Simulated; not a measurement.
Consider Ag2S in the anti-fluorite structure (space group Fm-3m, No. 225; a model cell, its experimental status unchecked).

```xyz
3
Lattice="0.0000 3.0956 3.0956 3.0956 0.0000 3.0956 3.0956 3.0956 0.0000" Properties=species:S:1:pos:R:3 pbc="T T T"
S      0.0000     0.0000     0.0000
Ag     1.5478     1.5478     1.5478
Ag     4.6435     4.6435     4.6435
```

Cartesian axes are those of the cell as printed.

Method: Kohn–Sham DFT with the r2SCAN functional, run with PAW and 500 eV plane waves, without spin-orbit coupling.

For the base:

```
Property            Value
---------------  --------
Volume per atom  19.78 Å³
Pressure          0.0 GPa
```

Modification: biaxial strain −1.95 %, plane normal [110], relaxed out of plane (Cartesian); in-plane vectors clamped, the third vector and the atoms free.

**Question.** What happens to the volume per atom?

**Answer.** The volume per atom shrinks by 0.26 Å³ (19.78 Å³ → 19.52 Å³).

**Question.** Estimate the effect on the pressure.

**Answer.** The pressure (mean of the normal stresses, compression positive) goes from zero to 1.0 GPa.

**Question.** How does this affect the energy relative to the base?

**Answer.** The energy grows by 3.3 meV/atom.

A case with no gap was solved on a k-mesh chosen for an insulator, which is coarse for it. Whether these cells are dynamically stable was not tested. The final runs are not spin-polarised. This is not the structure that Ag2S has at room temperature and ambient pressure.
